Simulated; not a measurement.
Functionals compared on the (000-1) surface of wurtzite AlN, N-terminated, 2x2 with 3 H on 4 top atoms (bottom of the slab: 3 H on 4 bottom sites), in the program (plane waves, PAW). The structure was relaxed with PBE; the other rows are single points on it. Cutoff 420 eV (500 eV for r2SCAN). HSE06 used the coarser mesh 3x3x1.

Slab: 46 atoms, 13.3 Å thick at the start with caps and adatoms (thin: gaps and levels are the slab's own); k 4x4x1, smearing 0.025 eV, dipole-corrected; 8 atoms held, the rest relaxed; start symmetry kept, larger cells not searched; no spin, no spin-orbit, no U. These notes are the PBE run's.

```tsv
functional	gap of the slab on its k-mesh (eV)	highest filled level below the top vacuum level (eV)	rough cost of the single point
PBE	1.92	3.10	–
r2SCAN	___	___	about 2.3 core-minutes (a rough figure)
```

Problem. What belongs in the gaps?

Solution. 
- r2SCAN, gap of the slab on its k-mesh (eV): 2.50
- r2SCAN, highest filled level below the top vacuum level (eV): 3.25

The program is a first-principles code.
